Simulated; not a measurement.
Starting geometry of a relaxation of a model of amorphous Zn12As12Se36, as a machine-learned potential (CHGNet) left it. It is a model cell: composition and starting density were chosen by hand, and all elements were melted together.

```xyz
60
Lattice="11.8788 0.0000 0.0000 0.0000 11.8788 0.0000 0.0000 0.0000 11.8788" Properties=species:S:1:pos:R:3 pbc="T T T"
Zn     0.5746     6.4920     2.6390
Zn     4.6746     3.6157    10.0016
Zn     9.5893     1.8664     7.0123
Zn     1.0777     3.0039     8.4525
Zn     3.7405     3.2790     6.8945
Zn    10.5275     8.4875     7.9257
Zn     9.8767    11.0575     2.2606
Zn    10.5523     0.6478    10.6406
Zn     8.7775     4.0429     9.9154
Zn     0.2147     0.0471     5.3496
Zn     3.5467     9.9366     6.8034
Zn     7.1517     1.6876     3.5642
As    11.4100     6.1102     6.0535
As     0.5611     3.1971     0.3479
As     3.5847    11.8503     3.7544
As     3.8444     4.5361     3.0943
As     7.0385     4.5098     6.2838
As     5.4952     0.2916     9.0629
As     6.7622     8.0936     7.2360
As     0.4249     9.0305    11.1332
As     6.0779    10.3246     1.9181
As     9.6096     5.1969     1.6983
As     6.4822     5.2636     1.3366
As     3.3185     8.4785     1.5272
Se     4.6291     8.2577     8.1636
Se    10.7050     1.8122     1.1926
Se     5.5332     5.8176     4.0867
Se     5.0848     8.4551    11.6762
Se     1.9676     6.7517     0.6245
Se     1.3470     0.2217     3.1331
Se     0.0828     6.5257     8.3468
Se     6.7119     9.8491     4.2599
Se     2.8638     4.6053     8.7114
Se     5.6350     3.0227     1.9688
Se     0.9907     9.9477     6.8303
Se     0.0267    10.4869     8.9395
Se     4.6056     1.3647    10.9391
Se     8.8507     1.7023     9.2922
Se     1.5487     6.5695     4.8828
Se     7.7028     0.2243     1.6067
Se     0.9756     1.6115    10.4458
Se     8.3556     8.6143     9.2099
Se    10.2961    10.3088    11.8057
Se     3.1923     2.7880     4.6083
Se     6.5580     5.0217    10.8295
Se    10.2512     8.2410     5.4798
Se     5.9882     2.7524     7.7187
Se     8.5732     3.0604     5.0205
Se     8.5488     5.4569     7.8460
Se    11.4270     4.1546     2.9259
Se     3.5907     0.4008     7.6371
Se    10.0176    10.8460     4.6382
Se     3.4325     9.5383     4.3420
Se    10.1874     7.4430     2.2013
Se    10.6571     4.9443    11.3148
Se     2.0782    10.3197     0.3467
Se     6.1646     0.0876     5.1674
Se     7.5132    10.4027     7.8173
Se     7.1091     8.1563     1.0425
Se    11.8743     2.2256     6.4634
```

All values below come from PBE-D3(BJ), scalar-relativistic without spin-orbit coupling, PAW (unnamed code default set, large-core Se) (plane waves to 420 eV). Sampling: one k-point at (1/4, 1/4, 1/4); Fermi-Dirac width 0.05 eV; no spin polarisation. The cell may change its volume and shape.

Bonds are counted up to Zn-Zn 2.93 Å, Zn-As 2.89 Å, Zn-Se 3.00 Å, As-As 2.86 Å, As-Se 2.82 Å, Se-Se 2.76 Å.

**Question.** What does the relaxation do?

**Answer.** The energy falls by 102 meV/atom in 27 steps, and the largest force component goes from 0.98 to 0.024 eV/Å. The calculation finished and met its thresholds. The volume changes by -8.8 %, to 1529.3 Å³ (the energy change holds a step of up to some meV/atom where a fresh plane-wave basis is taken at the new cell). Stress components of up to 0.0 GPa stay. Mean coordination at one set of cut-offs (metal atoms count anions alone where O, N, F or Cl are present): Zn 4.00 to 4.00, As 2.75 to 3.00, Se 2.53 to 2.67. A later run seeded with moments lost them.

**Question.** Which 6 atoms move most, and how (Å, apart from the cell's own change and a common shift)?

**Answer.** 
| atom | dx | dy | dz |
|---|---|---|---|
| Se47 | -0.28 | -1.05 | 0.28 |
| As15 | -0.31 | 0.86 | -0.59 |
| As18 | -0.68 | -0.66 | 0.50 |
| Se53 | -0.54 | 0.82 | -0.15 |
| Zn11 | 0.75 | 0.38 | -0.50 |
| Se27 | 0.63 | 0.22 | 0.68 |
